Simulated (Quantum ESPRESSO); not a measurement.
## A series of runs on HfRh (Pm-3m, 2 atoms in the cell)

```cif
data_HfRh
_chemical_formula_sum 'Rh1 Hf1'
_space_group_name_H-M_alt 'P 1'
_space_group_IT_number 1
_cell_length_a 3.22700
_cell_length_b 3.22700
_cell_length_c 3.22700
_cell_angle_alpha 90.000
_cell_angle_beta 90.000
_cell_angle_gamma 90.000
loop_
_space_group_symop_operation_xyz
  'x, y, z'
loop_
_atom_site_label
_atom_site_type_symbol
_atom_site_fract_x
_atom_site_fract_y
_atom_site_fract_z
_atom_site_occupancy
Rh1 Rh 0.50000 0.50000 0.50000 1
Hf1 Hf 0.00000 0.00000 0.00000 1
```

Base run A: PBEsol, SSSP 1.1.2 efficiency (PBE) pseudopotentials (Quantum ESPRESSO 7.5), self-consistent single point.

Its settings: ecutwfc = 60 Ry; occupations = smearing; smearing = cold; degauss = 0.0147 Ry; input_dft = pbesol; potentials = {Rh: Rh_ONCV_PBE-1.0.oncvpsp.upf, Hf: Hf-sp.oncvpsp.upf}; K_POINTS = automatic 7 7 7 0 0 0; conv_thr = 1e-10 Ry.

The starting cell comes from a database of published, mostly measured structures (it also holds non-ambient and calculated ones), without a prior relaxation at this level. Spin polarisation is off.

ΔF is the free energy per atom less that of run A. 

All the supercells repeat the same crystal, so with converged k-point sampling ΔF would be zero: the differences below are sampling errors, not physical changes. Runs F, G and I use one k-point alone, far too few for a metal in cells this small.

Runs:
- B: 2 x 1 x 1 supercell, mesh divided and rounded up; K_POINTS: automatic 7 7 7 0 0 0 → automatic 4 7 7 0 0 0
- C: 1 x 2 x 1 supercell, mesh divided and rounded up; K_POINTS: automatic 7 7 7 0 0 0 → automatic 7 4 7 0 0 0
- D: 1 x 1 x 2 supercell, mesh divided and rounded up; K_POINTS: automatic 7 7 7 0 0 0 → automatic 7 7 4 0 0 0
- E: 2 x 2 x 1 supercell, mesh divided and rounded up; K_POINTS: automatic 7 7 7 0 0 0 → automatic 4 4 7 0 0 0
- F: 2 x 2 x 1 supercell at the zone centre alone; K_POINTS: automatic 7 7 7 0 0 0 → automatic 1 1 1 0 0 0
- G: 2 x 2 x 2 supercell at the zone centre alone; K_POINTS: automatic 7 7 7 0 0 0 → automatic 1 1 1 0 0 0
- H: 3 x 1 x 1 supercell, mesh divided and rounded up; K_POINTS: automatic 7 7 7 0 0 0 → automatic 3 7 7 0 0 0
- I: 3 x 3 x 1 supercell at the zone centre alone; K_POINTS: automatic 7 7 7 0 0 0 → automatic 1 1 1 0 0 0

| run | ΔF (meV/atom) | pressure (GPa) | k-points | valence electrons |
|---|---|---|---|---|
| A | 0.00 | 0.96 | 20 | 29 |
| B | -9.3 | 1.02 | 30 | 58 |
| C | -9.3 | 1.02 | 30 | 58 |
| D | -9.3 | 1.02 | 30 | 58 |
| E | -19.5 | 0.88 | 24 | 116 |
| F | -317.5 | -5.17 | 1 | 116 |
| G | 481.4 | -3.79 | 1 | 232 |
| H | -3.5 | 1.14 | 20 | 87 |
| I | -705.3 | -6.96 | 1 | 261 |

Run D against A: The free energy falls by 9.3 meV/atom and the pressure hardly changes (0.96 to 1.02 GPa).

Run H against A: The free energy goes down by 3.5 meV/atom and the pressure goes from 0.96 to 1.14 GPa.
